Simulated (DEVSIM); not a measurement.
System: TiN/HfO2/p-Si capacitor, at 400 K.

```
layer (left to right)  material  thickness (nm)  Na (cm⁻³)
---------------------  --------  --------------  ---------
1                          HfO2            14.0          -
2                            Si           10000       3e15
```

Metal gate on the left, work function 4.7 eV. Fixed charge at the semiconductor interface 1.6e12 cm⁻² (in units of +e); no interface traps.

The device is made up for the run: typed textbook-type constants, with dimensions and the other settings drawn at random. Values at 300 K; Nc and Nv go as T^1.5, mobilities as T to minus their exponent, the gap by Varshni's rule with the affinity fixed.

| parameter | HfO2 | Si |
|---|---|---|
| gap (eV) | 5.7 | 1.124 |
| affinity (eV) | 2.5 | 4.05 |
| permittivity | 22 | 11.7 |
| Nc (cm⁻³) | - | 2.86e19 |
| Nv (cm⁻³) | - | 3.1e19 |
| Varshni α (eV/K) | - | 0.000473 |
| Varshni β (K) | - | 636 |

Model (solved in DEVSIM): 1D Poisson equation in equilibrium, Boltzmann statistics, complete ionisation; no quantum confinement or tunnelling. Metal contacts follow the ideal Schottky-Mott rule: no Fermi-level pinning, no interface dipoles.

The HfO2 thickness was swept, all else fixed.

| HfO2 thickness (μm) | minimum of the low-frequency capacitance (μF/cm²) | flat-band voltage (V) | threshold voltage (band bending 2φF) (V) | capacitance of the dielectric stack (μF/cm²) |
|---|---|---|---|---|
| 0.0056 | 0.0317 | -0.19 | (withheld) | 3.48 |
| 0.0077 | 0.0305 | -0.21 | 0.23 | 2.53 |
| 0.0098 | 0.0299 | -0.24 | 0.20 | 1.99 |
| 0.012 | 0.0303 | -0.27 | 0.17 | 1.62 |
| 0.014 | 0.0311 | -0.30 | 0.15 | 1.39 |
| 0.017 | 0.0297 | -0.34 | 0.11 | 1.15 |

Q: Some entries are withheld; supply them.

A: 
- 0.0056, threshold voltage (band bending 2φF) (V): 0.25
